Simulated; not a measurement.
Worked example: self-consistent single point of Mg (P-3m1, 2 atoms in the cell) in the unnamed code.

Level of theory: LDA (PW92), default PAW files made with PBE (plane waves; the unnamed code).

```
CELL_PARAMETERS angstrom
      1.60018    -2.77160     0.00000
      1.60018     2.77160     0.00000
      0.00000     0.00000     5.19437
ATOMIC_POSITIONS crystal
  Mg 0.33333 0.66667 0.25963
  Mg 0.66667 0.33333 0.75000
```

Reference input (self-consistent single point, DFT, LDA (PW92), plane waves, default PAW files made with PBE): basis.ecutwfc = 30.9 Ry; kpoints.mp_grid.grid = 12 12 7; hamiltonian.xc = lda; hamiltonian.pseudopotentials = {kind: paw} (the program's default PAW files); scf.occupations.method = fermi_dirac; scf.occupations.width = 0.0073 Ry. This run's input differs from it in these lines:

Unnamed-code input:
```diff
@@ -12,3 +12,3 @@
 kpoints:
-  mp_grid: { grid: [12, 12, 7] }
+  mp_grid: { grid: [10, 10, 6] }
 hamiltonian:
```

Log, with long lists cut:

```
SCF iter   1: F=—  HF=-3803.203674 eV  |F-HF|=—  |Δ(HF+E_count)|=         —  Δρ=6.14e-3  dr2=6.13e-3  ethr=1.77e-3  ⟨swp⟩=5.0  Hψ=5158  notcnv=0
all-band conjugate gradients solve this SCF's bands
preconditioner: auto → none
SCF iter   2: F=—  HF=-3803.196412 eV  |F-HF|=—  |Δ(HF+E_count)|=   7.26e-3  Δρ=2.49e-3  dr2=1.45e-3  ethr=3.06e-5  ⟨swp⟩=2.0  Hψ=2206  notcnv=0
SCF iter   3: F=—  HF=-3803.195939 eV  |F-HF|=—  |Δ(HF+E_count)|=   4.73e-4  Δρ=4.35e-4  dr2=7.89e-5  ethr=7.25e-6  ⟨swp⟩=2.0  Hψ=1584  notcnv=0
SCF iter   4: F=—  HF=-3803.195954 eV  |F-HF|=—  |Δ(HF+E_count)|=   1.52e-5  Δρ=5.59e-5  dr2=4.72e-6  ethr=3.94e-7  ⟨swp⟩=1.0  Hψ=1013  notcnv=0
SCF iter   5: F=—  HF=-3803.195953 eV  |F-HF|=—  |Δ(HF+E_count)|=   1.39e-6  Δρ=2.50e-5  dr2=1.86e-7  ethr=2.36e-8  ⟨swp⟩=1.7  Hψ=1091  notcnv=0
SCF iter   6: F=-3803.195953 eV  HF=-3803.195953 eV  |F-HF|=5.49e-9  |Δ(HF+E_count)|=   1.84e-8  Δρ=3.51e-6  dr2=1.65e-9  ethr=5.00e-10  ⟨swp⟩=4.4  Hψ=3337  notcnv=0
SCF 1 converged in 6 iterations: F = -3803.195953 eV  dr2 = 1.65e-9
Free energy (F): -3803.195953 eV
Internal energy: -3803.165252 eV  (E = F + TS)
E sigma→0 (E₀):  -3803.180602 eV
Entropy (-TS):   -0.030701 eV (-15.351 meV/atom)
Fermi energy:    5.506090 eV
--- Forces (eV/Å), atoms counted from 1 ---
  atom   1  Mg    -0.00000000     0.00000000    -0.12109504
  atom   2  Mg     0.00000000    -0.00000000     0.12109504
--- Stress (GPa, compression-positive) ---
       -2.276599      -0.000000       0.000000
       -0.000000      -2.276599      -0.000000
        0.000000       0.000000      -1.662902
  P = ⅓ Tr σ = -2.0720 GPa (-20.720 kbar)
  The stress holds the Pulay correction. Without it, at fixed plane waves, as pw.x and ABINIT print it: P = -2.0752 GPa
```

The run converged in 6 iterations. Against the reference run the free energy stays essentially unchanged (within 1 meV/atom), the pressure goes from -2.18 to -2.07 GPa and the largest force goes from 0.117 to 0.121 eV/Å. The pressure hides larger changes in the stress: its component along c goes from -2.64 to -1.66 GPa and the in-plane ones from -1.95 to -2.28 GPa, so the difference between them changes sign and isn't converged with the k-mesh.

The starting cell has typed, rounded lattice constants, without a prior relaxation at this level. Its lattice was rescaled by up to half a per cent. One atom was moved a little off its site on purpose. The unnamed code's pressure includes its estimate of the finite-basis (Pulay) stress.
